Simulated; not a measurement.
Take Ca in the fcc (Cu type) structure (space group Fm-3m, No. 225; a = 5.5264 Å; relaxed with 0.1 eV smearing) as the base. Axes: x, y, z lie along the cube axes.

Computed with PBE (PAW, scalar-relativistic without spin-orbit coupling), earlier PAW set.

Perturbation: every lattice vector is shortened by 1.24 %; the atoms relax in the strained cell.

Problem. Predict the stress tensor and what it implies for the stiffness.

Solution. Stress of the strained cell less that of the base (GPa, compression positive):
```
    0.7     0.0     0.0
    0.0     0.7     0.0
    0.0     0.0     0.7
```

Then B = −ΔP/(ΔV/V₀) with ΔV/V₀ = -0.0367 gives secant stiffness values (nonlinear terms included at this strain): B ≈ 19 GPa.

Whether these cells are dynamically stable was not tested.
